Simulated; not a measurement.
InP in the zinc blende type, held in plane at the (111) lattices named and relaxed along the normal. Left out are strains over 5 % and unequal in-plane strains.

Values marked by level come from PBE (plane waves to 420 eV, PAW); r2SCAN (plane waves to 500 eV, PAW); PBE with spin-orbit coupling (plane waves to 420 eV, PAW); HSE06 (plane waves to 420 eV, PAW); HSE06 with spin-orbit coupling (plane waves to 420 eV, PAW). Geometries and values that name no level are of the first. Values not marked SOC have no spin–orbit coupling; PBE gaps are too small against experiment. HSE06 ran on meshes of its own (6×6×2); its edges and gaps are taken over the mesh and over extra points off it, mostly where PBE has its edges.

| in-plane lattice of | in-plane strain (%) | strain along the normal (%) |
|---|---|---|
| AlAs | -3.880 | 2.27 |
| GaAs | -3.590 | 2.09 |
| Ge | -3.310 | 1.92 |
| InAs | 3.810 | -1.99 |
| GaSb | 4.280 | withheld |
| AlSb | 4.450 | -2.29 |

Problem. Fit y = a + b x to the rows shown by least squares, with x the second column and y the third, and predict the withheld row.

Solution. The fit gives a = 0.124 and b = -0.548, with a root-mean-square miss of 0.020 on the rows shown. At x = 4.280 it predicts -2.22; the run gives -2.21, a miss of -0.01.
